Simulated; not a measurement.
Starting structure for a constructed model of the (111) surface of fcc Cu, a pseudomorphic layer of Co in the other hollow (bottom of the slab: a bare face, its two planes held).

```
CELL_PARAMETERS angstrom
      2.56680     0.00000     0.00000
     -1.28340     2.22291     0.00000
      0.00000     0.00000    29.00000
ATOMIC_POSITIONS crystal
  Cu 0.33333 0.66667 0.28042
  Cu 0.66667 0.33333 0.35268
  Cu 0.00000 0.00000 0.42495
  Cu 0.33333 0.66667 0.49722
  Cu 0.66667 0.33333 0.56949
  Cu 0.00000 0.00000 0.64176
  Co 0.66667 0.33333 0.71958
```

Level of theory: PBE (plane waves to 420 eV, PAW).

Slab: 7 atoms, 12.7 Å thick at the start with caps and adatoms (thin: gaps and levels are the slab's own); k 17x17x1, smearing 0.1 eV, dipole-corrected; 2 atoms held, the rest relaxed; symmetry of the start imposed; spin-polarised, no spin-orbit, no U. Held atoms (counted from 1): 1, 2.

**Question.** Which atoms move most when this structure relaxes, how far, and what energy is gained?

**Answer.** the energy falls by 0.066 eV. In PBE it is, or lies within 0.01 eV a 1x1 cell of, the lowest of the 2 structures of its composition computed so far; subsurface sites and larger cells were not tried. Moves over a fifth of the largest (Å, atoms counted from 1):

| atom | Δx | Δy | Δz |
|---|---|---|---|
| Co7 | 0.00 | 0.00 | -0.19 |

Path of the relaxation:

```json
[
 {"step": "1", "E − E_final (eV)": "0.066", "largest force component (eV/Å)": "0.598"},
 {"step": "2", "E − E_final (eV)": "0.010", "largest force component (eV/Å)": "0.293"},
 {"step": "3", "E − E_final (eV)": "0.000", "largest force component (eV/Å)": "0.055"},
 {"step": "4", "E − E_final (eV)": "0.000", "largest force component (eV/Å)": "0.001"}
]
```
